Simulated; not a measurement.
## Cs2AgBiBr6 under a change: tensor shear ε_xy = +0.40 %

Base system: Cs2AgBiBr6 (space group Fm-3m, No. 225; a = 11.479 Å). Axes: x, y, z lie along the cube axes.

Now apply this change: a pure shear with ε_xy = ε_yx = 0.0040; the atoms relax in the strained cell.

Calculations: PBE (PAW, without spin-orbit coupling). Γ-centred 5×5×5 mesh, Fermi–Dirac width 0.05 eV.

* **Volume per atom**: 37.81 Å³ (base 37.81 Å³)
* **Shortest interatomic distance**: 2.854 Å (base 2.854 Å)
* **Energy relative to the base (free energy F)**: +0.1 meV/atom
* **Band gap**: 1.32 eV (base 1.33 eV)
* **Gap character**: indirect, T → R
* **Smallest direct gap**: 2.30 eV (base 2.30 eV)
* **Electron mass**: 0.35 mₑ along k, 0.26 mₑ across (at L) (base 0.35 mₑ along k, 0.26 mₑ across (at L))
* **Hole mass**: 0.21 mₑ along k, 0.82 mₑ across (at X) (base 0.21 mₑ along k, 0.82 mₑ across (at X))
* **Stress (xx, yy, zz, yz, xz, xy; compression positive)**: (-0.01, -0.01, -0.01, 0.00, 0.00, -0.06) GPa

Final structure:

```
Cs2AgBiBr6
1.0
    0.02296     5.73955     5.73955
    5.73955     0.02296     5.73955
    5.76251     5.76251     0.00000
Bi Ag Cs Br
1 1 2 6
Cartesian
  0.00000   0.00000   0.00000
  5.76251   5.76251   5.73955
  2.88125   2.88125   2.86978
  8.64376   8.64376   8.60933
  5.75109   2.90817   5.73955
  8.61685   5.77393   5.73955
  5.77393   8.61685   5.73955
  2.90817   5.75109   5.73955
  5.76251   5.76251   2.88521
  5.76251   5.76251   8.59389
```

With Bi present, leaving out spin-orbit coupling can change the band edges. Masses are band curvatures over ±0.01 Å⁻¹ around the edge. Along k means along the line from Γ to the band edge. Stability against distortions was not tested. k-point labels follow each cell's own Brillouin zone.
